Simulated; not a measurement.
The parent structure is SnS in the GeS type structure (space group Pnma, No. 62; a = 11.1550 Å, b = 3.9998 Å, c = 4.2614 Å). Axes: x, y, z lie along a, b, c of the conventional cell.

Levels (PAW): PBE-D3(BJ) (420 eV, no SOC); r2SCAN (500 eV, spin-orbit coupling left out).

Its gap is 0.70 eV with PBE-D3(BJ) and 0.87 eV with r2SCAN.

The change: uniaxial stress, 2 GPa tension along x, with the cell and atoms free to relax against it.

With PBE-D3(BJ) the gap becomes 0.37 eV.

If the r2SCAN correction stayed the same, what would the r2SCAN gap be, and what does the r2SCAN run give?

A rigid correction of +0.17 eV gives 0.54 eV. The r2SCAN run gives 0.47 eV, so the correction itself changes by -0.07 eV.

Single points use the geometry relaxed with PBE-D3(BJ). Load acts through the strain it causes; cell and atoms are relaxed under it. Beyond what the load breaks, stability against distortions was not tested.
